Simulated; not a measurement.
Start of a relaxation of (Ga,Zn)(As,Se) alloy cell Ga3ZnAs3Se (zinc blende start), prepared with a machine-learned potential:

```
CELL_PARAMETERS angstrom
     -0.00418     5.75822     5.75795
      5.75417     0.00001     5.75375
      5.75557     5.75543    -0.00139
ATOMIC_POSITIONS crystal
  Ga 0.00860 0.99960 0.00204
  Zn 0.01616 0.99350 0.49034
  Zn 0.00568 0.49439 0.99762
  Ga 0.02303 0.49581 0.49347
  Ga 0.48503 0.99742 0.01589
  Ga 0.48911 0.01194 0.49319
  Ga 0.49013 0.49779 0.01834
  Ga 0.48386 0.50912 0.49135
  As 0.12219 0.12809 0.12588
  As 0.12106 0.12372 0.62572
  As 0.12170 0.62496 0.12370
  As 0.12090 0.62686 0.62907
  As 0.62779 0.12417 0.12216
  Se 0.62788 0.12405 0.62418
  As 0.63195 0.62349 0.12202
  Se 0.62494 0.62508 0.62501
```

Computed with PBE (plane waves to 420 eV, PAW). No spin–orbit coupling. Its k-point mesh 4×4×4, Fermi–Dirac width 0.01 eV.

Held fixed: nothing of the cell; free forces relaxed under 0.03 eV/Å.

Question: What does it relax into, and how much energy is released?

Answer: The energy falls by 0.089 eV, and the end has space group P1.

```
CELL_PARAMETERS angstrom
      0.01243     5.75090     5.75941
      5.78088     0.00078     5.77107
      5.77984     5.76154     0.00181
ATOMIC_POSITIONS crystal
  Ga 0.01492 0.99626 0.00273
  Zn 0.01763 0.99237 0.48888
  Zn 0.01060 0.49120 0.99789
  Ga 0.02860 0.49449 0.49130
  Ga 0.48326 0.99432 0.01905
  Ga 0.48433 0.01521 0.49187
  Ga 0.48776 0.49955 0.02184
  Ga 0.47983 0.51310 0.48682
  As 0.11948 0.13028 0.12763
  As 0.11442 0.12346 0.62997
  As 0.11914 0.62563 0.12199
  As 0.11514 0.62902 0.63460
  As 0.63374 0.12349 0.11744
  Se 0.62506 0.12479 0.62591
  As 0.63969 0.62276 0.11695
  Se 0.62640 0.62409 0.62514
```
